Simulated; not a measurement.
Functionals compared on SiH3 on monolayer 1H MoS2, one in a 3x3 cell, started at the site 'bridge S-S (span 3.2 Å)', in the program (plane waves, PAW). The structure was relaxed with PBE; the other rows are single points on it, each with its references at the same level. Cutoff 420 eV (500 eV for r2SCAN). The points keep PBE's geometry, so the relaxation of a polaron and the settling of charge on one site are left out.

Host crystal: monolayer 1H MoS2, with a band gap (PBE, scalar-relativistic without spin-orbit coupling).

Slab: 31 atoms; k 2x2x1, smearing 0.01 eV, dipole-corrected; 1 atoms held, the rest relaxed; no symmetry held; spin-polarised, ending with about 1.0 μB a cell; orders that need a larger cell were not tried, no spin-orbit, no U, no dispersion correction. At the end it is bonded to S. In PBE it is, or lies within 0.03 eV of, the lowest of the starts that converged. These notes are the PBE run's. r2SCAN: The program's check for a lower electronic state was not made. Adsorption energies are against SiH4(g) − ½ H2(g). A negative adsorption energy means that the adsorbate is more stable on the surface than in its reference.

```tsv
functional	adsorption energy (eV)	magnetic moment of the cell (μB)	rough cost of the single point
PBE	1.36	1.00	–
RPBE	(withheld)	1.00	roughly 11 core-minutes
r2SCAN	1.32	1.00	about 15 core-minutes (a rough figure)
```

Some entries are withheld; supply them.


- RPBE, adsorption energy (eV): 1.56

The program is a code for electronic structure.
